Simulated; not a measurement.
K2Sn2O3: element substitutions

Base system: K$_{2}$Sn$_{2}$O$_{3}$ (space group R-3m, No. 166).

```yaml
crystal:
  lattice:
    - [3.01078, 1.73827, 4.69625]
    - [-3.01078, 1.73827, 4.69625]
    - [0.00000, -3.47655, 4.69625]
  atoms:
    - { symbol: K, position: [0.50000, 0.50000, 0.50000] }
    - { symbol: K, position: [0.00000, 0.00000, 0.00000] }
    - { symbol: Sn, position: [0.24294, 0.24294, 0.24294] }
    - { symbol: Sn, position: [0.75706, 0.75706, 0.75706] }
    - { symbol: O, position: [0.00000, 0.50000, 0.00000] }
    - { symbol: O, position: [0.00000, 0.00000, 0.50000] }
    - { symbol: O, position: [0.50000, 0.00000, 0.00000] }
```

Each row replaces one element on all its sites; cell and atoms are relaxed.

The values are results of PBEsol (plane waves to 420 eV, PAW, no spin-orbit coupling), not measurements.

Before the change:

```
Property               Value
-------------------  -------
Lattice parameter a  6.022 Å
```

### Question
The aim is a lattice parameter a between 7.584 Å and 8.066 Å. Which of these changes reaches it?
A. K → H
B. O → Se
C. K → Sc

### Answer
B, O → Se. It gives 7.788 Å; K → Sc gives 5.329 Å; K → H gives 5.928 Å. Changes not listed may reach it too

No phonon test of stability was made. As relaxed here, Sc2Sn2O3, K2Sn2Se3 and Sn2H2O3 are hypothetical phases, not in the database extracts checked. The final runs are not spin-polarised. K2Sn2Se3 and Sn2H2O3 changed shape or symmetry markedly on relaxing and may have left the parent's structure type.

The program is a code for electronic structure.
